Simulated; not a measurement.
## Response to strain in SnO2

Take SnO$_{2}$ in the rutile structure (space group P4_2/mnm, No. 136) as the base.

```
SnO2
1.0
    4.82757     0.00000     0.00000
    0.00000     4.82757     0.00000
    0.00000     0.00000     3.23813
Sn O
2 4
Direct
  0.00000   0.00000   0.00000
  0.50000   0.50000   0.50000
  0.30658   0.30658   0.00000
  0.80658   0.19342   0.50000
  0.19342   0.80658   0.50000
  0.69342   0.69342   0.00000
```

Cartesian axes are those of the cell as printed.

Strains are applied to the cell and any free atomic positions relax.

The values are results of DFT with PBE, PAW potentials and a 420 eV plane-wave cutoff, without spin-orbit coupling, not measurements.

Notes on the quantities. energy relative to the base: free energy F; pressure: mean of the normal stresses, compression positive.

```json
[
 {"variant": "base", "shortest interatomic distance": "2.089 Å", "band gap": "0.68 eV", "energy relative to the base": "0 meV/atom", "pressure": "0.00 GPa"},
 {"variant": "tensor shear ε_xz = +1.00 %", "shortest interatomic distance": "2.081 Å", "band gap": "0.68 eV", "energy relative to the base": "+1.3 meV/atom", "pressure": "0.03 GPa"},
 {"variant": "tensor shear ε_xz = +2.00 %", "shortest interatomic distance": "2.072 Å", "band gap": "0.67 eV", "energy relative to the base": "+5.3 meV/atom", "pressure": "0.12 GPa"},
 {"variant": "tensor shear ε_xz = +0.67 %", "shortest interatomic distance": "2.084 Å", "band gap": "0.68 eV", "energy relative to the base": "+0.6 meV/atom", "pressure": "0.01 GPa"},
 {"variant": "tensor shear ε_xz = +0.33 %", "shortest interatomic distance": "2.086 Å", "band gap": "0.68 eV", "energy relative to the base": "+0.2 meV/atom", "pressure": "0.00 GPa"},
 {"variant": "tensor shear ε_xz = +1.33 %", "shortest interatomic distance": "2.078 Å", "band gap": "0.68 eV", "energy relative to the base": "+2.4 meV/atom", "pressure": "0.05 GPa"}
]
```

Whether these cells are dynamically stable was not tested.
